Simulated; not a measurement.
Base system: CdO in the rock salt structure (space group Fm-3m, No. 225; a = 4.690 Å).

It is then changed as follows: Fe replaces 25.0 % of the Cd, ordered in a cell of 8 atoms (starting symmetry Cmmm) and fully relaxed.

The other end (x = 1) is FeO in the rock salt structure (space group Fm-3m, No. 225; ferromagnetic): 9.57 Å³/atom, gap zero.

Levels (PAW): PBEsol (420 eV, without spin-orbit coupling); r2SCAN (500 eV, no spin-orbit coupling).

The geometry is relaxed with PBEsol.

```
Property                           Result
--------------------------  -------------
PBEsol magnetic state       ferromagnetic
PBEsol pressure                   0.0 GPa
PBEsol largest site moment        3.37 μB
```

Problem. How does going to r2SCAN change the magnetic state, pressure and largest site moment?

Solution. The magnetic state remains ferromagnetic; the pressure goes from zero to 1.9 GPa; the largest site moment rises by 0.085 μB, from 3.37 μB to 3.46 μB.

Single points use the geometry relaxed with PBEsol. Their cutoffs differ, which shifts pressures a little. Each cell is one ordered arrangement of few atoms, which overstates ordering effects compared with a random alloy. Whether these cells are dynamically stable was not tested. No Hubbard U is applied and the magnetic state is the run's own (Cd3FeO4 ferromagnetic; FeO ferromagnetic); small cells can't hold the antiferromagnetic order that many such compounds have, so gaps and moments can be off. Spin-polarised in the final run: PBEsol Cd3FeO4, PBEsol FeO and r2SCAN Cd3FeO4; the other runs are not. In its common phase, real FeO is an antiferromagnetic insulator at low temperature. The zero or small gap of CdO can change with the level of theory.
